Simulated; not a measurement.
Response to strain in MgTe

Base system: MgTe in the zinc blende structure (space group F-43m, No. 216; a = 6.509 Å). Axes: x, y, z lie along the cube axes.

Strains are applied to the cell and any free atomic positions relax; under biaxial strain the out-of-plane vector relaxes too.

Calculations: DFT with PBE, PAW potentials and a 420 eV plane-wave cutoff, no spin-orbit coupling.

Candidates:
(a) biaxial strain +3.00 %, plane normal [001], relaxed out of plane
(b) biaxial strain +2.00 %, plane normal [001], relaxed out of plane
(c) biaxial strain −1.50 %, plane normal [001], relaxed out of plane

**Question.** Order them by out-of-plane strain, highest first.

**Answer.** (c) biaxial strain −1.50 %, plane normal [001], relaxed out of plane (+1.90 %), (b) biaxial strain +2.00 %, plane normal [001], relaxed out of plane (-2.72 %), (a) biaxial strain +3.00 %, plane normal [001], relaxed out of plane (-4.15 %)

Whether these cells are dynamically stable was not tested.
